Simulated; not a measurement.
Step 1 of the relaxation of a Cu vacancy with two H atoms inside it, off centre on opposite sides, in fcc Cu, charge 0: positions (Å) and forces (eV/Å). All values below come from PBE, PAW (plane waves to 420 eV). 6×6×6 shifted k-points, no spin polarisation. The relaxation began from host sites. No random moves were made, so the site's symmetry is held. Other starts of this defect can end lower.

```
33
Lattice="7.2600 0.0000 0.0000 0.0000 7.2600 0.0000 0.0000 0.0000 7.2600" Properties=species:S:1:pos:R:3:forces:R:3 pbc="T T T"
Cu     0.0000     1.8150     1.8150    0.0000   -0.0075   -0.0075
Cu     1.8150     0.0000     1.8150   -0.1441    0.0000   -0.1123
Cu     1.8150     1.8150     0.0000   -0.1441   -0.1123    0.0000
Cu     0.0000     0.0000     3.6300    0.0000    0.0000    0.0000
Cu     0.0000     1.8150     5.4450    0.0000   -0.0075    0.0075
Cu     1.8150     0.0000     5.4450   -0.1441    0.0000    0.1123
Cu     1.8150     1.8150     3.6300   -0.0350   -0.0197    0.0000
Cu     0.0000     3.6300     0.0000    0.0000    0.0000    0.0000
Cu     0.0000     5.4450     1.8150    0.0000    0.0075   -0.0075
Cu     1.8150     3.6300     1.8150   -0.0350    0.0000   -0.0197
Cu     1.8150     5.4450     0.0000   -0.1441    0.1123    0.0000
Cu     0.0000     3.6300     3.6300    0.0000    0.0000    0.0000
Cu     0.0000     5.4450     5.4450    0.0000    0.0075    0.0075
Cu     1.8150     3.6300     5.4450   -0.0350    0.0000    0.0197
Cu     1.8150     5.4450     3.6300   -0.0350    0.0197    0.0000
Cu     3.6300     0.0000     0.0000    0.0000    0.0000    0.0000
Cu     3.6300     1.8150     1.8150    0.0000    0.0839    0.0839
Cu     5.4450     0.0000     1.8150    0.1441    0.0000   -0.1123
Cu     5.4450     1.8150     0.0000    0.1441   -0.1123    0.0000
Cu     3.6300     0.0000     3.6300    0.0000    0.0000    0.0000
Cu     3.6300     1.8150     5.4450    0.0000    0.0839   -0.0839
Cu     5.4450     0.0000     5.4450    0.1441    0.0000    0.1123
Cu     5.4450     1.8150     3.6300    0.0350   -0.0197    0.0000
Cu     3.6300     3.6300     0.0000    0.0000    0.0000    0.0000
Cu     3.6300     5.4450     1.8150    0.0000   -0.0839    0.0839
Cu     5.4450     3.6300     1.8150    0.0350    0.0000   -0.0197
Cu     5.4450     5.4450     0.0000    0.1441    0.1123    0.0000
Cu     3.6300     3.6300     3.6300    0.0000    0.0000    0.0000
Cu     3.6300     5.4450     5.4450    0.0000   -0.0839   -0.0839
Cu     5.4450     3.6300     5.4450    0.0350    0.0000    0.0197
Cu     5.4450     5.4450     3.6300    0.0350    0.0197    0.0000
H      1.3612     0.0000     0.0000    0.2049    0.0000    0.0000
H     -1.3612     0.0000     0.0000   -0.2049    0.0000    0.0000
```

The cell's energy here lies 0.077 eV above the relaxed end, reached after 5 steps.
